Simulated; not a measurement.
Short convergence ladders for the (110) slab of MgS (cut from zincblende MgS, space group no. 216, not the stable rocksalt phase; 8 atoms in the cell)

```yaml
crystal:
  lattice:
    - [5.69457, 0.00000, 0.00000]
    - [0.00000, 4.02667, 0.00000]
    - [0.00000, 0.00000, 20.04002]
  atoms:
    - { symbol: Mg, position: [0.00000, 0.25000, 0.44977] }
    - { symbol: Mg, position: [0.50000, 0.75000, 0.34930] }
    - { symbol: Mg, position: [0.00000, 0.25000, 0.65070] }
    - { symbol: Mg, position: [0.50000, 0.75000, 0.55024] }
    - { symbol: S, position: [0.75000, 0.25000, 0.34930] }
    - { symbol: S, position: [0.25000, 0.75000, 0.44977] }
    - { symbol: S, position: [0.75000, 0.25000, 0.55024] }
    - { symbol: S, position: [0.25000, 0.75000, 0.65070] }
```

Base method: LDA (PW92), default PAW files made with PBE (plane waves).

Base settings: basis.ecutwfc = 420 eV; kpoints.mp_grid.grid = 4 6 1; hamiltonian.xc = lda; hamiltonian.pseudopotentials = {kind: paw} (the program's default PAW files); scf.occupations.method = fermi_dirac; scf.occupations.width = 0.05 eV.

The count of work is k-points × plane waves × bands × iterations; it is no time. Core times come from one kind of shared machine, to one figure; runs under 30 s give none.

**The vacuum**

The mesh stays at the base's, so the ladder's end is converged at best in this setting alone.

Only quantities that move along the ladder and can be compared are tabulated.

| vacuum between outermost atoms (Å) | free energy less the last step's (meV/atom) | largest difference of a force vector from the last step's (eV/Å) | gap on the mesh (eV) | count of work / last |
|---|---|---|---|---|
| 3.0 | -129.35 | 1.244 | 2.404 | 0.22 |
| 4.0 | -35.55 | 0.385 | 2.009 | 0.24 |
| 5.0 | -9.08 | 0.099 | 1.980 | 0.31 |
| 6.0 | -2.45 | 0.026 | 2.060 | 0.29 |
| 7.0 | -0.71 | 0.007 | 2.125 | 0.32 |
| 8.0 | -0.22 | 0.002 | 2.164 | 0.34 |
| 10.0 | -0.02 | 0.001 | 2.192 | 0.39 |
| 12.0 | -0.02 | 0.001 | 2.198 | 0.44 |
| 14.0 | 0.00 | 0.001 | 2.199 | 0.49 |
| 17.0 | 0.01 | 0.001 | 2.199 | 0.56 |
| 20.0 | 0.00 | 0.002 | 2.199 | 0.63 |
| 25.0 | 0.00 | 0.001 | 2.199 | 0.86 |
| 30.0 | 0.00 | 0.000 | 2.199 | 1.0 |

Smallest vacuum between outermost atoms (Å) that holds the forces within 0.005 eV/Å of the last step, with all finer ones: 8.0, at 0.34 of the last step's count of work; the step before is off by 0.007 eV/Å.

Smallest vacuum between outermost atoms (Å) that holds the gap on the mesh within 0.02 eV of the last step, with all finer ones: 10.0, at 0.39 of the last step's count of work; the step before is off by 0.034 eV.

Smallest vacuum between outermost atoms (Å) that holds the free energy within 0.5 meV/atom of the last step, with all finer ones: 8.0, at 0.34 of the last step's count of work; the step before is off by 0.71 meV/atom.

**The plane-wave cutoff**

The mesh stays at the base's, so the ladder's end is converged at best in this setting alone.

Only quantities that move along the ladder and can be compared are tabulated.

```csv
basis.ecutwfc,free energy less the last step's (meV/atom),largest difference of a force vector from the last step's (eV/Å),gap on the mesh (eV),count of work / last
210 eV,709.14,0.013,2.217,0.13
250 eV,144.88,0.003,2.210,0.16
295 eV,22.73,0.001,2.200,0.21
355 eV,1.81,0.001,2.199,0.27
420 eV,0.50,0.001,2.199,0.35
505 eV,0.25,0.000,2.199,0.47
630 eV,0.06,0.000,2.199,0.65
840 eV,0.00,0.000,2.199,1.0
```

Coarsest basis.ecutwfc that holds the free energy within 1 meV/atom of the last step, with all finer ones: 420 eV, at 0.35 of the last step's count of work; the step before is off by 1.8 meV/atom.

Coarsest basis.ecutwfc that holds the gap on the mesh within 0.01 eV of the last step, with all finer ones: 295 eV, at 0.21 of the last step's count of work; the step before is off by 0.011 eV.

Coarsest basis.ecutwfc that holds the forces within 0.01 eV/Å of the last step, with all finer ones: 250 eV, at 0.16 of the last step's count of work; the step before is off by 0.013 eV/Å.

**The depth of the relaxed slab**

On a (110) slab of MgS (cut from a parent of space group no. 216; 4 atoms in the cell), and deeper slabs.

In this ladder: relax = atoms; relax.f_tol = 0.02 eV/Å.

Surface energy = (E_slab − N e_bulk)/2A, with e_bulk from the bulk crystal on its finest mesh (256 k-points); errors per atom of slab and bulk, whose meshes differ, grow with N. It still falls steadily from 12 to 20 atoms, so the last value isn't a converged one.

The mesh stays at the base's, so the ladder's end is converged at best in this setting alone.

Only quantities that move along the ladder and can be compared are tabulated.

```csv
atoms,surface energy (J/m²),gap on the mesh (eV),relaxation steps,core time / last (rough)
4,0.589,3.433,7,0.07
12,0.663,3.066,6,0.4
16,0.654,3.047,5,0.6
20,0.644,3.037,6,1
```

Smallest size that holds the gap on the mesh within 0.02 eV of the last step, with all finer ones: 16; the step before is off by 0.029 eV.

No sufficient size is given for the surface energy, since its last value still drifts.

On the base run: the starting cell comes from a database of computed structures (which also holds hypothetical and non-ambient phases and stackings), without a prior relaxation at this level. The slab is cut from that crystal, and its faces are unrelaxed. Its lattice was rescaled by up to half a per cent. Spin polarisation is off, though cut faces can carry moments; a gap of a slab can lie between surface states. In the base run, forces exceed 1 eV/Å.

Keys are those of the program.
